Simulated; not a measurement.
Amorphous alumina (Al40O60), 100 atoms at 2.87 g/cm³, one PBE-relaxed geometry, zone centre. Methods: PBE, scalar-relativistic without spin-orbit coupling; r2SCAN, scalar-relativistic without spin-orbit coupling; HSE06, scalar-relativistic without spin-orbit coupling. Plane waves to 420 eV (r2SCAN 500 eV); exact exchange is cut at the cell's faces. At PBE the levels at the filled edge of the gap are localised (band-tail or defect states), and the nearest spread-out levels lie 3.9 eV apart at the zone centre. All rungs ran without spin polarisation.

A CHGNet melt-quench gave the starting glass, which DFT then relaxed. O atoms were pushed apart under 1.9 Å during the dynamics, to hinder bonds among them. The hot cell started wider than the set density and was brought back towards it in steps. It is the lowest in DFT energy of 8 quenches. It is a model cell: composition and starting density were chosen by hand, and all elements were melted together. No dispersion term was used. Its final density is the set value, 2.875 g/cm³. The simulated quench (nominally 140 K/ps over its main leg) is rapid and tends to freeze in more defects than a deposited or slowly cooled glass has. One small periodic cell is one sample of the glass; other quenches scatter about these values. The volume was held where the preparation left it and the shape relaxed, at a PBE pressure of -3.4 GPa (tension). Stress components on the final sampling reach 3.4 GPa.

The relaxation ran on the zone centre alone. At PBE the level gap is 3.34 eV on a 2×2×2 Γ-centred mesh, and the spacing at the zone centre alone 3.34 eV.

Task: What zone-centre spacing does r2SCAN give, roughly?

Result: 3.97 eV (+0.63 eV against PBE).

Task: What zone-centre spacing does HSE06 give, roughly?

Result: 5.03 eV (+1.68 eV against PBE).

The highest filled and the lowest empty state spread over these numbers of atoms (participation numbers): PBE: 3.9 and 89.4; r2SCAN: 3.9 and 88.8; HSE06: 4.0 and 88.8.
